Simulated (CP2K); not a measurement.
A user runs CP2K on GaP (P1, 2 atoms in the cell) and asks whether the run is sound. The aim is a self-consistent single point with DFT PBE, GPW, DZVP-MOLOPT-SR-GTH basis, GTH-PBE potentials (GTH_POTENTIALS).

Input as run:

```
&GLOBAL
  PROJECT calc
  RUN_TYPE ENERGY_FORCE
  PRINT_LEVEL LOW
&END GLOBAL
&FORCE_EVAL
  METHOD Quickstep
  STRESS_TENSOR ANALYTICAL
  &DFT
    BASIS_SET_FILE_NAME BASIS_MOLOPT
    POTENTIAL_FILE_NAME GTH_POTENTIALS
    &QS
      METHOD GPW
      EPS_DEFAULT 1E-11
    &END QS
    &MGRID
      CUTOFF 600
      REL_CUTOFF 5
      NGRIDS 5
    &END MGRID
    &SCF
      SCF_GUESS ATOMIC
      EPS_SCF 1E-6
      MAX_SCF 100
      ADDED_MOS 4
      &DIAGONALIZATION
        ALGORITHM STANDARD
      &END DIAGONALIZATION
      &MIXING
        METHOD BROYDEN_MIXING
        ALPHA 0.3
        NBUFFER 10
        BETA 1.5
      &END MIXING
    &END SCF
    &KPOINTS
      SCHEME MACDONALD 5 5 5 0.1 0.1 0.1
    &END KPOINTS
    &XC
      &XC_FUNCTIONAL PBE
      &END XC_FUNCTIONAL
    &END XC
    &PRINT
      &MO
        EIGENVALUES T
        OCCUPATION_NUMBERS T
        NDIGITS 8
        FILENAME mo
        &EACH
          QS_SCF 0
        &END EACH
        ADD_LAST NUMERIC
      &END MO
      &MULLIKEN OFF
      &END MULLIKEN
    &END PRINT
  &END DFT
  &SUBSYS
    &CELL
      A 3.85487700 0.00000000 0.00000000
      B 1.92743900 3.33842200 0.00000000
      C 1.92743900 1.11280700 3.14749400
      PERIODIC XYZ
    &END CELL
    &COORD
      Ga      -0.00932687     0.01625255     0.01409133
      P        1.93676562     1.09655470     0.77278217
    &END COORD
    &KIND Ga
      BASIS_SET DZVP-MOLOPT-SR-GTH
      POTENTIAL GTH-PBE-q13
    &END KIND
    &KIND P
      BASIS_SET DZVP-MOLOPT-SR-GTH
      POTENTIAL GTH-PBE-q5
    &END KIND
  &END SUBSYS
  &PRINT
    &FORCES ON
    &END FORCES
    &STRESS_TENSOR ON
    &END STRESS_TENSOR
  &END PRINT
&END FORCE_EVAL
```

Log, with long lists cut:

```
 GLOBAL| Method name                                                        CP2K
 GLOBAL| Project name                                                       calc
 GLOBAL| Run type                                                   ENERGY_FORCE

 TOTAL NUMBERS AND MAXIMUM NUMBERS

   [... lines left out ...]
                        max_diis:                                              4
                        eps_scf:                                        1.00E-06
                        eps_diis:                                       1.00E-01
                        eps_eigval:                                     1.00E-05
                        level_shift [a.u.]:                             0.000000
                        added MOs                                         4    0
                        Mixing method:                            BROYDEN_MIXING
                                                charge density mixing in g-space
                        No outer SCF

 Extrapolation method: initial_guess

 Number of electrons:                                                         18
 Number of occupied orbitals:                                                  9
 Number of molecular orbitals:                                                13

 Number of orbital functions:                                                 38
 Number of independent orbital functions:                                     38
 SCF WAVEFUNCTION OPTIMIZATION

  Step     Update method      Time    Convergence         Total energy    Change
     1 NoMix/Diag. 0.30E+00      -     1.38594148       -81.5395538579 -8.15E+01
     2 Broy./Diag. 0.30E+00      -     0.03523850       -81.2963731480  2.43E-01
     3 Broy./Diag. 0.30E+00      -     0.12420029       -81.3326658048 -3.63E-02
     4 Broy./Diag. 0.30E+00      -     0.01335957       -81.4084840401 -7.58E-02
     5 Broy./Diag. 0.30E+00      -     0.00782558       -81.4283165649 -1.98E-02
     6 Broy./Diag. 0.30E+00      -     0.00281049       -81.4355257065 -7.21E-03
   [... 3 lines left out ...]
    10 Broy./Diag. 0.30E+00      -     0.00006090       -81.4410969255 -4.27E-04
    11 Broy./Diag. 0.30E+00      -     0.00000789       -81.4411727146 -7.58E-05
    12 Broy./Diag. 0.30E+00      -     0.00000494       -81.4412350485 -6.23E-05
    13 Broy./Diag. 0.30E+00      -     0.00000068       -81.4412411089 -6.06E-06
  *** SCF run converged in    13 steps ***

  Overlap energy of the core charge distribution:               0.00000000052743
  Self energy of the core charge distribution:               -113.69477796600728
  Core Hamiltonian energy:                                     32.83691060896385
  Hartree energy:                                              11.46516615457308
  Exchange-correlation energy:                                -12.04853990695522

  Total energy:                                               -81.44124110889814

 ENERGY| Total FORCE_EVAL ( QS ) energy [hartree]            -81.441237936321016

 FORCES| Atomic forces [hartree/bohr]
 FORCES|   Atom     x               y               z               |f|
   [... lines left out ...]
 STRESS|                        x                   y                   z
 STRESS|      x        1.22876622290E+06   4.66272707716E+05   3.29013693835E+05
 STRESS|      y        4.66272707716E+05   7.11270263228E+05   1.89260382419E+05
 STRESS|      z        3.29013693835E+05   1.89260382419E+05   5.60526464308E+05
 STRESS| 1/3 Trace                                             8.33520983478E+05
```

### Question
Is this run sound? If not, what is wrong?

### Answer
The run is not sound. The fault is a density cutoff or grid that is too coarse. The density and potential grid has to resolve products of orbitals and any augmentation charge. To fix it, restore the density cutoff. The run converged in 13 iterations without an error; against the sound input the free energy drops by 3.17 eV/atom, the pressure goes from 3.03 to 83.35 GPa, the largest force goes from 0.585 to 13.86 eV/Å and the gap on the mesh goes from 1.702 to 1.640 eV.

An input that runs soundly differs in these lines (not the only fix; some lines may just follow from the change or write a value another way):
```diff
-      REL_CUTOFF 5
+      REL_CUTOFF 60
```

With that input, the run converged in 14 iterations: free energy E − TS -2209.7989 eV; top of the valence band (on the code's own zero) 4.63 eV; gap on the k-point mesh 1.70 eV; pressure 3.03 GPa; largest force (vector length) 0.585 eV/Å (DFT PBE, GPW, DZVP-MOLOPT-SR-GTH basis, GTH-PBE potentials (GTH_POTENTIALS)).

On the sound input: the starting cell comes from a database of computed structures (which also holds hypothetical and non-ambient phases and stackings), without a prior relaxation at this level. Its atoms were displaced at random from the sites of space group no. 216. Values carry the incompleteness of an atom-centred basis. With a pressure of about 3 GPa the cell is away from its equilibrium volume at this level.
